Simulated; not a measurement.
A computed series for Sb2Te3: response to strain

Consider Sb2Te3 in the Bi2Te3 type structure (space group R-3m, No. 166; a = 4.2764 Å, c = 29.8258 Å (hexagonal axes)). Axes: x lies along a and z along c of the hexagonal cell.

Strains are applied to the cell and any free atomic positions relax; under biaxial strain the out-of-plane vector relaxes too.

Levels (PAW, earlier PAW set): PBE-D3(BJ) (420 eV, no spin-orbit coupling); r2SCAN+rVV10 (500 eV, no spin-orbit coupling).

The base cell above is that of PBE-D3(BJ); each level relaxes its own structures.

Notes on the quantities. energy relative to the base: free energy F.

```csv
case,"energy relative to the base, PBE-D3(BJ)","energy relative to the base, r2SCAN+rVV10"
"biaxial strain −2.70 %, plane normal [001], relaxed out of plane",+10 meV/atom,+12 meV/atom
"biaxial strain −0.36 %, plane normal [001], relaxed out of plane",+0.2 meV/atom,+0.2 meV/atom
isotropic strain −4.25 %,+82 meV/atom,+70 meV/atom
isotropic strain −1.98 %,+16 meV/atom,+14 meV/atom
isotropic strain −1.77 %,+13 meV/atom,+11 meV/atom
isotropic strain −1.37 %,+7.3 meV/atom,+6.3 meV/atom
uniaxial strain ε_zz = −0.71 %,+0.3 meV/atom,+0.2 meV/atom
"strain tensor (xx, yy, zz, yz, xz, xy) = (−0.35, +0.20, −2.14, −0.36, +0.25, −0.29) %",+3.4 meV/atom,+2.3 meV/atom
```

The two levels differ by at most about 12 meV/atom. They disagree on the order of isotropic strain −1.77 % and biaxial strain −2.70 %, plane normal [001], relaxed out of plane.

The mesh was chosen for an insulator and is coarse for the gapless case. No phonon test of stability was made. The final runs are not spin-polarised.
